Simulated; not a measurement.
HfS2 on HfS2 (HfS2 octahedral (1T)), space group P321.

```xyz
78
Lattice="13.0439 0.0000 0.0000 -6.5220 11.2964 0.0000 0.0000 0.0000 27.0500" Properties=species:S:1:pos:R:3 pbc="T T T"
S      2.0070     0.5772     9.0395
S      1.0017     4.0554     9.0405
S      0.0000     7.5309     9.0365
S     -1.0043    11.0078     9.0411
S      4.5161     3.1865     9.0396
S      3.5132     6.6622     9.0411
S      2.5090    10.1362     9.0405
S      8.0263     2.3178     9.0396
S      7.0235     5.7921     9.0396
S      6.0183     9.2697     9.0395
S     11.5406     1.4495     9.0395
S     -2.5089     4.9227     9.0411
S     -3.5107     8.4011     9.0405
Hf     0.0000     0.0000    10.4962
Hf    -1.0039     3.4783    10.4967
Hf    -2.0055     6.9514    10.4944
Hf    -3.0077    10.4267    10.4967
Hf     2.5070     2.6039    10.4936
Hf     1.5046     6.0839    10.4944
Hf     0.5009     9.5575    10.4944
Hf     6.0176     1.7412    10.4963
Hf     5.0211     5.2144    10.4963
Hf     4.0117     8.6878    10.4967
Hf     9.5353     0.8692    10.4936
Hf     8.5272     4.3408    10.4963
Hf     7.5235     7.8233    10.4936
S      0.4973     2.0291    11.9472
S     -0.4994     5.5080    11.9515
S     -1.5022     8.9749    11.9515
S      4.0103     1.1575    11.9514
S      3.0137     4.6314    11.9351
S      2.0016     8.1098    11.9515
S      7.5262     0.2942    11.9351
S      6.5220     3.7655    11.9580
S      5.5193     7.2446    11.9514
S      4.5160    10.7125    11.9472
S     10.0363     2.8943    11.9514
S      9.0260     6.3708    11.9351
S     -5.0134     9.8511    11.9472
S      7.0193     9.2673    15.1028
S     -3.5083     6.6650    15.1149
S     -2.5116    10.1388    15.0986
S     11.0380     0.5839    15.1028
S     -1.0027     4.0518    15.0986
S      0.0000     7.5309    15.0920
S      1.0042    11.0021    15.1149
S      1.5086     1.4453    15.1028
S      2.5041     4.9256    15.1149
S      3.5143     8.4021    15.0986
S      5.0198     2.3215    15.0985
S      6.0225     5.7884    15.0985
S      8.5236     3.1865    15.0985
Hf    -4.0149     8.6925    16.5564
Hf    -1.5009     6.0820    16.5537
Hf    -0.5044     9.5552    16.5537
Hf     0.0000     0.0000    16.5538
Hf     1.0015     3.4731    16.5564
Hf     2.0053     6.9556    16.5537
Hf     3.0134    10.4272    16.5564
Hf     3.5142     0.8697    16.5533
Hf     4.5165     4.3450    16.5556
Hf     5.5180     7.8181    16.5533
Hf     7.0228     1.7389    16.5556
Hf     8.0266     5.2125    16.5556
Hf    10.5336     2.6085    16.5533
S      7.5237     7.2409    18.0095
S     10.0352     4.6341    18.0089
S     -2.0059     8.1099    18.0104
S      5.0186     9.8468    18.0105
S     -0.5037     2.0267    18.0105
S      0.5016     5.5043    18.0104
S      1.5043     8.9786    18.0104
S     -4.5150    10.7192    18.0105
S      3.0113     2.8952    18.0095
S      4.0131     6.3737    18.0089
S      5.5176     0.2886    18.0089
S      6.5220     3.7655    18.0135
S      9.0310     1.1602    18.0095
```

Computed with PBE+D3(BJ) (plane waves to 420 eV, PAW). No spin–orbit coupling; PBE gaps are too small against experiment. Its k-point mesh 3×3×1, Fermi–Dirac width 0.01 eV. A dipole correction is on.

Question: List the levels next to the gap at Γ of this cell's own (folded) zone, from the top of the valence band (the table ends after a fixed count of bands, which can cut a degenerate set).

Answer: 
| band | E − E_v (eV) |
|---|---|
| v4 | -0.002 |
| v3 | -0.002 |
| v2 | 0.000 |
| v1 | 0.000 |
| c1 | 1.758 |
| c2 | 1.758 |
| c3 | 1.769 |
| c4 | 1.792 |
